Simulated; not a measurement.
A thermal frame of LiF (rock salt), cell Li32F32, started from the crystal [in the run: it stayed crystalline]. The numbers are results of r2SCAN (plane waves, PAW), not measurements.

plane-wave cutoff: 500 eV
k-points: Γ only
spin: not polarised; no spin-orbit coupling

A check of the k-sampling: on the last frame of the same run a denser mesh moved the r2SCAN forces by 0.003 eV/Å rms, the static pressure by -0.14 GPa and the free energy by -2 meV/atom.

```xyz
64
Lattice="8.1495 0.0000 0.0000 0.0000 8.1495 0.0000 0.0000 0.0000 8.1495" Properties=species:S:1:pos:R:3:forces:R:3 pbc="T T T"
Li   -0.5349   -0.2268   -0.3744   0.045   0.023   0.200
Li   -0.5732    1.8906    1.6156   0.317   0.060   0.392
Li    1.4034   -0.3973    1.5997   0.531   1.004  -0.197
Li    1.5387    1.9084   -0.4734   0.103  -0.088   0.508
F     1.4532   -0.3771   -0.4473   0.382   0.303   0.555
F     1.6677    1.6728    1.8422  -0.173  -0.068  -0.473
F    -0.4966   -0.2387    1.6851  -0.151  -0.095   0.429
F    -0.5446    1.6950   -0.2219   0.419   0.637  -0.480
Li   -0.1635   -0.0449    3.7967  -0.682   0.147  -0.041
Li   -0.4368    1.9064    5.7418   0.256  -0.238   0.071
Li    1.5109   -0.2914    5.9350  -0.006   0.584  -0.723
Li    1.6857    1.9689    3.6475  -0.363  -0.301   0.275
F     1.5678   -0.2218    4.0190   0.148  -0.486  -0.563
F     1.6000    1.8251    5.6685  -0.446   0.375   0.648
F    -0.4542    0.0070    5.9132  -0.235  -0.622  -0.805
F    -0.3552    1.9225    3.5202  -0.716  -0.349   1.084
Li   -0.7893    3.9503   -0.4523   0.709   0.160   0.685
Li   -0.4876    5.8337    1.5549  -0.120  -0.186   0.203
Li    1.4800    3.8577    1.5973   0.127  -0.266   0.139
Li    1.6588    5.8706   -0.5632  -0.431  -0.173   1.111
F     1.4856    3.8696   -0.2188   0.387   0.072  -1.174
F     1.6213    6.0136    1.6475  -0.431  -1.100   0.200
F    -0.3774    3.7412    1.5327  -0.575   0.621   0.377
F    -0.4598    5.9116   -0.2842  -0.354  -0.131  -0.552
Li   -0.6608    3.9491    3.7103   0.683  -0.593  -0.349
Li   -0.2939    5.6313    5.7691  -0.698   0.632   0.113
Li    1.6137    3.6822    5.7749  -0.107   0.306   0.136
Li    1.4549    5.8090    3.4535   0.216   0.160   0.598
F     1.5408    3.8655    3.5720   0.308   0.415   0.493
F     1.4748    5.6699    5.7767   0.811   0.511  -0.048
F    -0.4771    3.8746    5.7510  -0.001  -0.855   0.141
F    -0.4444    5.7891    3.6041  -0.065   0.448   0.340
Li    3.5434   -0.1406   -0.1916   0.169   0.200   0.199
Li    3.5453    1.9386    1.9560  -0.056  -0.220  -0.554
Li    5.7699   -0.0460    1.9281  -0.615   0.079  -0.172
Li    5.8330    2.0179   -0.3948  -0.822  -0.695   0.602
F     5.5868   -0.1676   -0.2529   0.273  -0.018  -0.116
F     5.3598    1.9652    1.8461   1.206  -0.756  -0.124
F     3.5192   -0.4668    1.7746   0.343   1.193   0.303
F     3.4057    1.8522   -0.2860   0.391  -0.291  -0.490
Li    3.4637   -0.1052    3.7734   0.282  -0.255   0.034
Li    3.7904    1.8040    5.9509  -0.669  -0.205  -0.103
Li    5.6698   -0.3773    5.8491  -0.012   0.274   0.042
Li    5.7320    1.9028    4.1249  -0.390  -0.264  -1.408
F     5.5390   -0.1333    3.9524   0.631  -0.155  -0.418
F     5.7461    1.9062    5.8819  -0.275   0.296   0.260
F     3.6204   -0.2299    5.9106  -0.044   0.180   0.069
F     3.6120    1.8774    3.8995   0.012   0.028  -0.030
Li    3.6587    4.0565   -0.1067  -0.221  -0.480  -0.772
Li    3.6712    5.9006    1.7873  -0.086   0.066  -0.042
Li    5.3646    3.9115    1.9548   0.277  -0.793  -0.532
Li    5.5778    6.0994   -0.2561   0.177  -0.308   0.169
F     5.5116    3.8226   -0.1874   0.372   0.162  -0.965
F     5.6170    5.6430    1.6941   0.208   1.093   0.324
F     3.5280    3.7827    1.5755  -0.384   0.881   1.438
F     3.6984    6.0742   -0.2284  -0.567  -0.964  -0.826
Li    3.3861    4.0532    3.9962   0.359  -0.203  -0.632
Li    3.4174    6.1136    5.8571   0.393  -0.358  -0.353
Li    5.3823    3.8974    5.8058   0.531   0.240   0.038
Li    5.8090    5.8980    3.9046  -0.520   0.187  -0.261
F     5.6536    3.8599    3.7834  -0.230   0.158   0.562
F     5.8107    5.7831    5.8372  -0.211   0.414   0.045
F     3.5775    3.8296    5.7603  -0.194   0.256   0.606
F     3.6494    5.9899    3.9148  -0.214  -0.645  -0.182
```

Problem. At which temperature was this frame sampled?
A) 1730 K
B) 1020 K
C) 600 K
D) 350 K

Solution. C, 600 K. The rms force component is 0.48 eV/Å.
